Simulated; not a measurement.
Consider Ce in the fcc (Cu type) structure (space group Fm-3m, No. 225).

```xyz
1
Lattice="0.0000 2.3319 2.3319 2.3319 0.0000 2.3319 2.3319 2.3319 0.0000" Properties=species:S:1:pos:R:3 pbc="T T T"
Ce     0.0000     0.0000     0.0000
```

Cartesian axes are those of the cell as printed.

Level of theory: r2SCAN, no spin-orbit coupling.

Free-standing slabs (1 atom(s) a layer) normal to [111] with 15 Å of vacuum; in-plane cell held at bulk.

One change was made to it. Results:

The excess energy per area of both faces (slab less bulk energy over the cell's area: twice a surface energy) amounts to 2.42 J/m² (uncertain by up to 0.03 J/m²); the shortest interatomic distance stays 3.298 Å; the band gap is still zero.

### Question
Name the change that was made.
A. 4 layers
B. 5 layers
C. 6 layers
D. 2 layers

### Answer
D, 2 layers. For comparison, the shortest interatomic distance in the other runs: 5 layers gives 3.289 Å; 6 layers gives 3.286 Å; 4 layers gives 3.263 Å.

Open 4f shells without U are poorly described, and the f state was not checked. Slab and bulk use different k-meshes, which limits the precision of the excess energy. No phonon test of stability was made. Starting moments died away, wholly or in part, for the base; another magnetic solution may exist. The final runs are not spin-polarised.
